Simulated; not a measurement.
For SiGe (model structure, started from the h-BN type, P6₃/mmc, No. 194, 4 atoms in the cell), PBEsol (PAW) gives:

- lattice parameter a = 4.227 Å
- lattice parameter c = 5.344 Å
- formation enthalpy = 0.361 eV/atom

Question: What does PBE-D3(BJ) (PAW) give for the same quantities?

Answer: 
- lattice constant a: 4.219 Å (decreases by 0.2 %)
- lattice parameter c: 5.369 Å (goes up by 0.5 %)
- formation enthalpy: 0.389 eV/atom (goes up by 0.028 eV/atom)

Changes are worked out from the printed values.

Unless a cell is named, each level is at its own relaxed cell (PBEsol 20.68, PBE-D3(BJ) 20.69 Å³/atom).

The program's density-functional and Hartree–Fock values are scalar-relativistic unless marked +SOC, with PAW data made under PBE.

A model structure was made by putting elements into a prototype or built by hand; it is no filed structure, need not be a known phase, and can be a saddle point held by its symmetry.
